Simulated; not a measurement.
**By hand: energy of one form of CsH over another**

Subject: the energy of one form of CsH over another. The value is E(A) − E(B), in meV per atom.

A: CsH (CsCl type, Pm-3m), 2 atoms in the cell; this is a structure built by hand that this text hasn't matched to a measured one.
```xyz
2
Lattice="3.8508 0.0000 0.0000 0.0000 3.8508 0.0000 0.0000 0.0000 3.8508" Properties=species:S:1:pos:R:3 pbc="T T T"
Cs     0.0000     0.0000     0.0000
H      1.9254     1.9254     1.9254
```

B: CsH (rock salt, Fm-3m), 2 atoms in the cell. Conventional cell: a = b = c = 6.433 Å, α = β = γ = 90.00°.

The program with PAW potentials; structures come from PBE relaxations, nuclei static, no net charge. The program runs with its default PAW set. A dispersion term (D3(BJ), or D4 for r2SCAN) was computed beside these levels and is taken off wherever the name lacks it. Spin-orbit coupling is left out.

Total energies of the cells in eV, at zero smearing width. They compare only within one column; the weights balance every element.

```csv
cell,atoms,weight,PBE
A: CsH (CsCl type),2,+1,-5686.85550
B: CsH (rock salt),2,−1,-5686.95747
```

PBE: (-5686.85550) − (-5686.95747) = 0.102 eV; dividing by 2 atoms gives 51 meV/atom.

What follows from the PBE value: Against the thermal energy at 300 K, k_BT = 25.9 meV, the difference of 51.0 meV per atom is 2.0 k_BT. To turn the order at 1000 K, where k_BT = 86.2 meV, the higher one would need 0.59 k_B per atom more entropy.
